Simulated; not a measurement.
Several settings converged on InAs (F-43m, 2 atoms in the cell)

```
InAs
1.0
    0.00000     3.02091     3.02091
    3.02091     0.00000     3.02091
    3.02091     3.02091     0.00000
In As
1 1
Direct
  0.00000   0.00000   0.00000
  0.25000   0.25000   0.25000
```

Base method: LDA (PW92), default PAW files made with PBE (plane waves).

Base settings: basis.ecutwfc = 420 eV; kpoints.mp_grid.grid = 7 7 7; hamiltonian.xc = lda; hamiltonian.pseudopotentials = {kind: paw} (the program's default PAW files); scf.occupations.method = fermi_dirac; scf.occupations.width = 0.05 eV.

The count of work is k-points × plane waves × bands × iterations; it is no time. 

**Zone-centre phonons against the cutoff**

In this ladder: phonons.method = dfpt.

The mesh stays at the base's, so the ladder's end is converged at best in this setting alone.

Frequencies are those of the unrelaxed cell, without the LO-TO term of polar crystals.

Only quantities that move along the ladder and can be compared are tabulated.

| basis.ecutwfc | highest zone-centre frequency (cm⁻¹) |
|---|---|
| 210 eV | 222.7 |
| 250 eV | 203.2 |
| 295 eV | 208.7 |
| 355 eV | 210.6 |
| 420 eV | 210.6 |
| 630 eV | 210.6 |

Coarsest basis.ecutwfc that holds the highest zone-centre frequency within 10 cm⁻¹ of the last step, with all finer ones: 250 eV; the step before is off by 12 cm⁻¹.

**The force threshold of a relaxation**

On InAs (R3m, 2 atoms in the cell): one atom moved by 0.15 angstrom.

In this ladder: relax = atoms. The largest force left is the length of an atom's force vector, which can exceed a threshold that each of its components meets.

The mesh stays at the base's, so the ladder's end is converged at best in this setting alone.

Only quantities that move along the ladder and can be compared are tabulated.

```csv
relax.f_tol,free energy less the last step's (meV/atom),largest force left (eV/Å),relaxation steps
0.2 eV/Å,0.53,0.1234,3
0.1 eV/Å,0.53,0.1234,3
0.05 eV/Å,0.00,0.0047,3
0.02 eV/Å,0.00,0.0047,3
0.005 eV/Å,0.00,0.0047,4
0.001 eV/Å,0.00,0.0000,5
```

Coarsest relax.f_tol that holds the free energy within 0.05 meV/atom of the last step, with all finer ones: 0.05 eV/Å; the step before is off by 0.53 meV/atom.

Coarsest relax.f_tol that holds the largest force left within 0.02 eV/Å of the last step, with all finer ones: 0.05 eV/Å; the step before is off by 0.12 eV/Å.

Two neighbours can agree and both be off: 0.2 eV/Å and 0.1 eV/Å differ by 0.00 meV/atom in the free energy, yet lie about 0.53 meV/atom from the last step.

**The size of a vacancy's supercell**

On InAs (F-43m, 4 atoms in the cell), and larger cells.

Steps: 2 x 1 x 1 supercell, one In atom taken out, nothing relaxed; 2 x 2 x 1 supercell, one In atom taken out, nothing relaxed; and so on, with the mesh thinned in proportion.

Only quantities that move along the ladder and can be compared are tabulated.

| atoms | energy of the cell with the vacancy less the whole one (holds the removed atom on the program's zero: only its change counts) (eV) | count of work / last |
|---|---|---|
| 4 | 5460.804 | 0.098 |
| 8 | 5460.800 | 0.24 |
| 16 | 5460.769 | 0.21 |
| 24 | 5460.807 | 1.0 |

Smallest size that holds the energy of the cell with the vacancy less the whole one (holds the removed atom on the program's zero: only its change counts) within 0.02 eV: not settled: the last two steps still differ by 0.039 eV, over half the tolerance, so the ladder does not show it.

On the base run: the starting cell has typed, rounded lattice constants, without a prior relaxation at this level. Its lattice was rescaled by up to half a per cent. The run gives no clean gap (levels at the Fermi energy touch, overlap or are partly filled at this smearing), which alone does not show that the compound is a metal.

Left out of this page: 1 run of the series stopped by limits of time or memory; 1 run of the series outside the window shown, repeating another row's setting, or not comparable.

Keys are those of the program.
